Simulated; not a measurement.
Start from LiF in the rock salt structure (space group Fm-3m, No. 225).

```
CELL_PARAMETERS angstrom
      0.00000     2.03401     2.03401
      2.03401     0.00000     2.03401
      2.03401     2.03401     0.00000
ATOMIC_POSITIONS crystal
  Li 0.00000 0.00000 0.00000
  F  0.50000 0.50000 0.50000
```

Level of theory: PBE, PAW, cutoff 420 eV, spin-orbit coupling left out.

Strains are applied to the cell and any free atomic positions relax.

One change was made to it. Results:

| quantity | base | after |
|---|---|---|
| mean gap deformation potential ΔEg/Δln V | – | -8.7 eV |
| energy relative to the base (free energy F) | 0 meV/atom | +1.6 meV/atom |
| pressure | 0.0 kbar | 21.6 kbar |
| width of the top valence band | 0.95 eV | 1.00 eV |

Task: Which change produced these results?
A. isotropic strain −1.00 %
B. isotropic strain −2.00 %
C. isotropic strain +2.50 %

Result: A, isotropic strain −1.00 %. For comparison, the energy relative to the base in the other runs: isotropic strain −2.00 % gives +6.8 meV/atom; isotropic strain +2.50 % gives +9.2 meV/atom.

No phonon test of stability was made.
